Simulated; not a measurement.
Base system: ZrS2 in the CdI2 type structure (space group P-3m1, No. 164; a = 3.635 Å, c = 5.720 Å; layered, stacked along the Cartesian z axis). Axes: x lies along a and z along c of the hexagonal cell.

The values are results of DFT with PBE-D3(BJ), PAW potentials and a 420 eV plane-wave cutoff, scalar-relativistic without spin-orbit coupling, not measurements.

Before the change:

```
Quantity                        Result
-----------------------------  -------
Shortest interatomic distance  2.557 Å
```

Perturbation: uniaxial strain ε_zz = +3.00 %, all other strain components held at zero, atoms relaxed at fixed cell.

### Question
Estimate the effect on the largest internal atomic displacement.

### Answer
The largest internal atomic displacement comes out as 0.039 Å.

### Question
Predict the new stress.

### Answer
The stress (xx, yy, zz, yz, xz, xy; compression positive) amounts to (-0.18, -0.18, -1.05, 0.00, 0.00, 0.00) GPa.

### Question
How does this affect the shortest interatomic distance?

### Answer
The shortest interatomic distance increases by 0.003 Å (2.557 Å → 2.560 Å).

Stability against distortions was not tested.
